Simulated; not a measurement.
Input and output of a zone-centre phonon calculation for MgPt3 (Pm-3m, 4 atoms in the cell).

Computed with LDA (PW92), default PAW files made with PBE (plane waves).

```xyz
4
Lattice="3.9426 0.0000 0.0000 0.0000 3.9426 0.0000 0.0000 0.0000 3.9426" Properties=species:S:1:pos:R:3 pbc="T T T"
Mg     0.0000     0.0000     0.0000
Pt     0.0000     1.9713     1.9713
Pt     1.9713     0.0000     1.9713
Pt     1.9713     1.9713     0.0000
```

Reference input (self-consistent single point, DFT, LDA (PW92), plane waves, default PAW files made with PBE): basis.ecutwfc = 420 eV; kpoints.mp_grid.grid = 8 8 8; hamiltonian.xc = lda; hamiltonian.pseudopotentials = {kind: paw} (the program's default PAW files); scf.occupations.method = gaussian; scf.occupations.width = 0.1 eV. This run's input differs from it in these lines:

Input:
```diff
@@ -12,3 +12,3 @@
 basis:
-  ecutwfc: 420.0
+  ecutwfc: 295.0
 kpoints:
@@ -20,6 +20,4 @@
   occupations: { method: gaussian, width: 0.1 }
-output:
-  forces: true
-  eigenvalues: true
-  stress: true
+phonons:
+  method: dfpt
```

Output (repeated stretches shortened):

```
SCF iter   1: F=—  HF=-38638.292001 eV  |F-HF|=—  |Δ(HF+E_count)|=         —  Δρ=1.14e-2  dr2=5.14e-2  ethr=1.77e-3  ⟨swp⟩=5.2  Hψ=15714  notcnv=0  defer=65
all-band conjugate gradients solve this SCF's bands
preconditioner: auto → Kerker (q_TF=auto, 2.748 Å⁻¹)
SCF iter   2: F=—  HF=-38638.275350 eV  |F-HF|=—  |Δ(HF+E_count)|=   1.67e-2  Δρ=4.89e-3  dr2=9.38e-3  ethr=8.03e-5  ⟨swp⟩=2.9  Hψ=9499  notcnv=0  defer=102
   [... lines left out ...]
SCF iter   6: F=—  HF=-38638.272588 eV  |F-HF|=—  |Δ(HF+E_count)|=   1.56e-6  Δρ=1.66e-5  dr2=1.42e-7  ethr=1.87e-8  ⟨swp⟩=2.0  Hψ=6422  notcnv=0  defer=102
SCF iter   7: F=—  HF=-38638.272585 eV  |F-HF|=—  |Δ(HF+E_count)|=   3.03e-6  Δρ=4.70e-6  dr2=1.46e-8  ethr=2.22e-10  ⟨swp⟩=2.0  Hψ=6723  notcnv=0  defer=102
SCF iter   8: F=—  HF=-38638.272585 eV  |F-HF|=—  |Δ(HF+E_count)|=   3.79e-9  Δρ=8.94e-7  dr2=3.45e-10  ethr=2.28e-11  ⟨swp⟩=2.0  Hψ=6549  notcnv=0  defer=102
SCF iter   9: F=-38638.272585 eV  HF=-38638.272585 eV  |F-HF|=0.00e0  |Δ(HF+E_count)|=  1.46e-11  Δρ=1.41e-7  dr2=8.61e-12  ethr=1.00e-12  ⟨swp⟩=7.7  Hψ=24313  notcnv=0
SCF 1 converged in 9 iterations: F = -38638.272585 eV  dr2 = 8.61e-12
DFPT response loops at Γ: preconditioner auto → Kerker (q_TF=auto, 2.748 Å⁻¹) (partly filled bands, converged f_vac=0.000) …
Free energy (F): -38638.272585 eV
Internal energy: -38638.256127 eV  (E = F + TS)
E sigma→0 (E₀):  -38638.264356 eV
Entropy (-TS):   -0.016458 eV (-4.114 meV/atom)
Fermi energy:    18.761065 eV
--- Phonons (Γ-DFPT): 3 representative perturbations + reference, on 125 of 512 k-points (Σ response iterations 10) ---
  k mesh reduced under 8 symmetry operations, with k and −k counted as one. Each operation leaves every solved displacement unchanged or reverses it
  ASR residual: 1.308e-4 → 0.000e0 eV/Å²; symmetrization residual: 2.847e-6 eV/Å²
  ASR residual per site (eV/Å²): 2.76e-5 1.31e-4 1.31e-4 1.31e-4
  Γ frequencies (cm⁻¹): 0.00 0.00 0.00 116.37 116.37 116.37 151.75 151.75 151.75 255.71 255.71 255.71
  non-analytic LO–TO correction: not included (Born effective charges unavailable; polar crystals: no LO–TO splitting at Γ)
```

The run converged in 9 iterations. 

Summary of the result:
| Quantity | Result |
|---|---|
| Free energy E − TS (on the zero of these files) | -38638.2726 eV |
| Fermi level (on the code's own zero) | 18.76 eV |
| Zone-centre frequencies (cm⁻¹; negative means imaginary) | 0, 0, 0, 116, 116, 116, 152, 152, 152, 256, 256, 256 |

The starting cell comes from a database of computed structures (which also holds hypothetical and non-ambient phases and stackings), without a prior relaxation at this level. Its lattice was rescaled by up to half a per cent. Spin polarisation is off. The cutoff lies below the one recommended for these files.

Cost on one core of a shared machine: roughly 60 s.
